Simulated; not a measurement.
Surface: C(100) 2x1 dimer surface, 2 rows of 3 dimers, 6 layers, bottom layer H-capped and fixed, every top atom capped by H; cell 10.1 x 7.5 Å; H removed to leave two bare dimers; about 4 Å thick over the host's atoms, 24 atoms held. Computed with PBE-D3(BJ) (plane waves to 420 eV, PAW). Sampling: 1x2x1 k points. The slab states were run without spin polarisation. No spin-orbit coupling. No Hubbard U. Results hold for this slab, coverage and mesh. No zero-point or entropy terms are included. Each state was relaxed from one prepared geometry.

One WF6 a cell is brought to C(100)-2x1:H with two bare dimers. Relaxed result near the molecule:

| atom | x (Å) | y (Å) | z (Å) |
|---|---|---|---|
| H(14) | 3.141 | 0.631 | 7.378 |
| H(30) | 3.139 | 3.143 | 7.378 |
| C(62) | 6.216 | 3.150 | 6.237 |
| C(63) | 7.618 | 3.151 | 6.242 |
| H(90) | 8.154 | 5.655 | 7.395 |
| H(91) | 5.678 | 5.660 | 7.394 |
| W(a0) | 6.145 | 3.172 | 10.282 |
| F(a1) | 5.210 | 2.543 | 8.788 |
| F(a2) | 7.035 | 3.818 | 11.786 |
| F(a3) | 7.624 | 3.574 | 9.214 |
| F(a4) | 4.677 | 2.795 | 11.370 |
| F(a5) | 6.823 | 1.466 | 10.547 |
| F(a6) | 5.468 | 4.871 | 9.917 |

Problem. What is the adsorption energy against the free WF6 and the slab before, and how much of it is dispersion?

Solution. -0.42 eV (negative: bound); the D3 term gives -0.32 eV of it. Its closest contacts to the rest of the cell: F(a1)...H(30) 2.58 Å, F(a6)...H(91) 2.65 Å, F(a1)...C(62) 2.81 Å.
